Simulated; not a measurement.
The reference is a 10-atom supercell of CsPbCl3 in the cubic perovskite structure (space group Pm-3m, No. 221) at its relaxed geometry.

```
CELL_PARAMETERS angstrom
      5.61875    -5.61875     0.00000
      0.00000     5.61875    -5.61875
      0.00000     5.61875     5.61875
ATOMIC_POSITIONS crystal
  Cs 0.00000 0.00000 0.00000
  Cs 0.00000 0.50000 0.50000
  Pb 0.50000 0.25000 0.75000
  Pb 0.50000 0.75000 0.25000
  Cl 0.00000 0.00000 0.50000
  Cl 0.00000 0.50000 0.00000
  Cl 0.50000 0.50000 0.50000
  Cl 0.50000 0.00000 0.00000
  Cl 0.50000 0.00000 0.50000
  Cl 0.50000 0.50000 0.00000
```

Calculations: PBEsol (PAW; 420 eV plane waves; no spin-orbit coupling).

For the base:

| Property | Value |
|---|---|
| Pressure | 0.0 GPa |

Perturbation: a neutral H interstitial (started 2.39 Å from the nearest host atom), atoms relaxed at fixed cell, starting from a slightly rattled geometry.

Problem. What happens to the final site of the added atom, pressure and largest displacement of a host atom from its site in the perfect cell?

Solution. The final site of the added atom is 2 Cs at 2.93–2.96 Å (bent); the pressure goes from zero to -0.4 GPa; the largest displacement of a host atom from its site in the perfect cell comes out as 0.61 Å.

The magnetic state is the one reached from the starting moments; the real material's order can differ, and small cells can't hold many antiferromagnetic ones. The cell is small, so the values are those of an ordered compound at a high defect concentration; dilute-limit values will differ. Many cubic perovskites are stable only at high temperature; tilts and polar distortions were not tested. The defect cell is spin-polarised and ends with 1.0 μB. This is not the structure that CsPbCl3 has at room temperature and ambient pressure.
